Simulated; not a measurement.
```
CELL_PARAMETERS angstrom
      0.00000     5.89137     5.89137
      5.89478     0.00000     5.89137
      5.89478     5.89137     0.00000
ATOMIC_POSITIONS crystal
  Al 0.00059 0.00059 0.99941
  Al 0.00000 0.00000 0.50000
  In 0.00014 0.49986 0.99986
  Al 0.00059 0.49941 0.50059
  Al 0.49941 0.00059 0.99941
  In 0.49986 0.00014 0.50014
  In 0.50000 0.50000 0.00000
  Al 0.49941 0.49941 0.50059
  As 0.13029 0.10924 0.13018
  As 0.10924 0.13029 0.63029
  As 0.11371 0.63634 0.13634
  As 0.13029 0.63018 0.60924
  As 0.63634 0.11371 0.11361
  As 0.63018 0.13029 0.63029
  As 0.61361 0.63634 0.13634
  As 0.63634 0.61361 0.61371
```

The mixing enthalpy is taken against the end members in the zinc blende type, relaxed in the same cell and mesh.

Methods: PBE (plane waves to 420 eV, PAW); HSE06 (plane waves to 420 eV, PAW). Geometries and values that name no level are of the first. Spin–orbit coupling is left out; PBE gaps are too small against experiment. Its k-point mesh 4×4×4, Fermi–Dirac width 0.01 eV. HSE06 ran on meshes of its own (3×3×3); its edges and gaps are taken over the mesh and over extra points off it, mostly where PBE has its edges.

Task: Give the composition and order of this alloy cell, and its volume, bond lengths, mixing enthalpy and gap.

Result: A 16-atom cell of (Al,In)As started in the zinc blende structure, site fractions Al 0.625, In 0.375, short-range order -0.24 in the first shell of the mixed sites (0 is random, a negative value favours unlike neighbours), space group I-4m2 at the end, an ordered arrangement that its symmetry holds.
The volume per atom is 25.57 Å³, the Al–As bonds is 2.501 Å on average, from 2.481 to 2.518 (20) and the As–In bonds is 2.640 Å on average, from 2.631 to 2.658 (12). The mixing enthalpy per site of the mixed sublattice is 36 meV. The departure of the mean lattice parameter from Vegard's line is -0.2 %, the PBE gap over the mesh and listed points off it is 0.77 eV and the HSE06 gap (3×3×3 mesh) is 1.54 eV.
